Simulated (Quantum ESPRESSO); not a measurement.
Pressure against volume in zinc-blende CdSe (space group 216) (Quantum ESPRESSO, PBE)

```
CdSe
1.0
    0.00000     3.01716     3.01716
    3.01716     0.00000     3.01716
    3.01716     3.01716     0.00000
Cd Se
1 1
Direct
  0.00000   0.00000   0.00000
  0.75000   0.75000   0.75000
```

Method of the run: PBE, GBRV 1.5 ultrasoft (PBE) pseudopotentials (plane waves; Quantum ESPRESSO 7.5). Settings: ecutwfc = 52 Ry; ecutrho = 260 Ry; occupations = smearing; smearing = fd; degauss = 0.000734986 Ry; potentials = {Cd: cd_pbe_v1.uspp.F.UPF, Se: se_pbe_v1.uspp.F.UPF}; K_POINTS = automatic 10 10 10 0 0 0; conv_thr = 1e-10 Ry; mixing_beta = 0.4. The cell above is the first row's. The rows scale it uniformly. In all rows fractional positions and the k mesh are held.

| V (Å^3/atom) | P (GPa) |
|---|---|
| 27.4661 | ? |
| 28.0631 | 2.70 |
| 28.6602 | 1.52 |
| 29.2573 | 0.47 |
| 29.8544 | -0.48 |
| 30.4515 | -1.32 |
| 31.0486 | -2.06 |
| 31.6457 | -2.73 |
| 32.2428 | -3.32 |

Fit P of the 8 rows that show it with a cubic. With u = V - 30.2, the rows have u = -2.1369, -1.5398, -0.9427, -0.3456, 0.2515, 0.8486, 1.4457, 2.0428. Least squares gives P = -0.975 - 1.3932·u + 0.13613·u² - 0.00783·u³. Residuals (row less fit): 0.000, -0.002, 0.004, -0.003, -0.003, 0.004, -0.002, 0.000; standard error 0.004 (degrees of freedom: 4). The fitted pressure is zero at V0 = 29.54, where dP/dV = -1.582, so B0 = -V0·dP/dV = 46.7 GPa.

Task: Predict the withheld P at V = 27.4661 from the fit, and compare with the calculation.

Result: u = -2.7339, so P = -0.975 - 1.3932 × (-2.7339) + 0.13613 × (-2.7339)² - 0.00783 × (-2.7339)³ = 4.011 GPa. The calculation gives 4.02 GPa, 0.009 GPa above the prediction (0.1 % of the range of P in the table). The row lies outside the fitted rows, so this is an extrapolation. From the scatter of the fitted rows alone, a prediction at this place has a standard error of 0.010 GPa, so the miss is 0.9 times that.

Carrying the step between the two nearest rows on in a straight line would have given 3.88, off by 0.14; series whose last step already gives the withheld value aren't shown. The reference cell (V = 29.8544) has the volume at which an earlier scan in this program and functional put its minimum by a fit. Its pressure here is -0.48 GPa, not zero, so the pressures and that scan disagree on the equilibrium volume. A plane-wave basis of finite cutoff can shift the computed stress in this way, so the absolute pressures and V0 are less certain than the scatter of the fit suggests. Zinc blende is one of several polymorphs of CdSe, beside wurtzite and, under pressure, rocksalt; the rows follow zinc blende only. The runs keep the symmetry of the cell, so they don't test it for distortions. Cutoffs and mesh are single choices, not tested for convergence of this quantity. Series with a scatter that would blur these digits, or in which a gap closes, are not shown.
